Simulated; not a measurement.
Consider the energy of configuration A over configuration B. The value is E(A) − E(B).

Cell A: a slab of composition Re12 built on Re (hcp, P6₃/mmc) (0001), with 11 atoms on that crystal's sites, 12 atoms, hexagonal cell of 2.78 Å (6.7 Å²), symmetry P3m1 within 0.02 Å, 24.5 Å thick under 16 Å of vacuum, in-plane vectors held at the crystal's; planes from bottom to top: Re × 12, its two faces unlike (dipole correction applied); spin state with PBE: run without spin, k-point mesh 19×19×1.
```xyz
12
Lattice="2.7765 0.0000 0.0000 1.3883 2.4046 0.0000 0.0000 0.0000 40.6018" Properties=species:S:1:pos:R:3 pbc="T T T"
Re     2.7765     1.6030     8.0618
Re     0.0000     0.0000    10.1705
Re     2.7765     1.6030    12.4827
Re     0.0000     0.0000    14.6735
Re     2.7765     1.6030    16.9542
Re     0.0000     0.0000    19.1666
Re     2.7765     1.6030    21.4314
Re     0.0000     0.0000    23.6504
Re     2.7765     1.6030    25.9163
Re     0.0000     0.0000    28.1230
Re     2.7765     1.6030    30.4293
Re     1.3883     0.8015    32.5508
```

Cell B: a slab of Re (hcp, P6₃/mmc) cut along (0001), 12 atoms, hexagonal cell of 2.78 Å (6.7 Å²), symmetry P-3m1 within 0.02 Å, 24.5 Å thick under 16 Å of vacuum, in-plane vectors held at the crystal's; planes from bottom to top: Re × 12; all atoms within 0.5 Å of the crystal's sites, in a cell too small to show a reconstruction; spin state with PBE: run without spin, k-point mesh 19×19×1.
```xyz
12
Lattice="2.7765 0.0000 0.0000 1.3883 2.4046 0.0000 0.0000 0.0000 40.6018" Properties=species:S:1:pos:R:3 pbc="T T T"
Re     2.7765     1.6030     8.0608
Re     0.0000     0.0000    10.1693
Re     2.7765     1.6030    12.4832
Re     0.0000     0.0000    14.6717
Re     2.7765     1.6030    16.9564
Re     0.0000     0.0000    19.1639
Re     2.7765     1.6030    21.4379
Re     0.0000     0.0000    23.6454
Re     2.7765     1.6030    25.9300
Re     0.0000     0.0000    28.1186
Re     2.7765     1.6030    30.4324
Re     0.0000     0.0000    32.5410
```

Computed with an electronic-structure code (plane waves, PAW), its PAW set soft_1, cutoff 420 eV, 500 eV for r2SCAN. The structures are at rest with PBE, within the held lattices; other levels are single points on them. Neutral cells; Fermi-Dirac smearing of at most 0.10 eV in the solids, energies taken to zero width. The lattices are those relaxed with PBE or held as stated, so at other levels the solids can be strained, which adds to the spread. A dispersion term (D3(BJ), or D4 for r2SCAN) was computed beside these levels and is taken off wherever the name lacks it. Space groups of crystals are read within 0.01 Å. Static lattices, no vibrational contributions. The structures are the rest points that the relaxations reached, not proven lowest. Spin-orbit coupling is left out. Values are for these cell sizes. Cell A has symmetry P3m1 within 0.02 Å and got no random move, so less symmetric positions, which may lie lower, weren't tried.

Problem. What is the computed value (PBE)?

Solution. 0.06 eV for A less B, so B lies lower.

Problem. How does the value move with the functional?

Solution. 
```csv
Functional,value (eV),less PBE
r2SCAN,0.07,0.01
```

The levels shown span only 0.01 eV, too little to tell them apart.

The program is a quantum-chemistry and plane-wave code.
